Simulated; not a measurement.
## Evanescent states of AgCl (Fm-3m, rock salt, 2 atoms a cell, 21.3 Å³ an atom) along the normal of (111)

Method: r2SCAN (plane waves, PAW).

The gap is the functional's own, uncorrected, and κ follows it; spin-orbit coupling is left out.

Energies count from the valence-band top; κ is the least over a 12×12 mesh across the current.

```csv
E (eV),κ (1/Å),where
0.04,0.082,off Γ
0.14,0.139,off Γ
0.23,0.176,off Γ
0.32,0.205,off Γ
0.41,[?],off Γ
0.49,[?],Γ
0.58,[?],Γ
0.68,[?],Γ
0.77,[?],Γ
0.85,[?],Γ
0.94,[?],Γ
1.03,[?],Γ
1.12,0.155,Γ
1.22,0.135,Γ
1.30,0.111,Γ
1.40,0.077,Γ
```

### Question
Fill in the missing entries.

### Answer

- 0.41, κ (1/Å): 0.228
- 0.49, κ (1/Å): 0.239
- 0.58, κ (1/Å): 0.230
- 0.68, κ (1/Å): 0.221
- 0.77, κ (1/Å): 0.211
- 0.85, κ (1/Å): 0.199
- 0.94, κ (1/Å): 0.187
- 1.03, κ (1/Å): 0.172
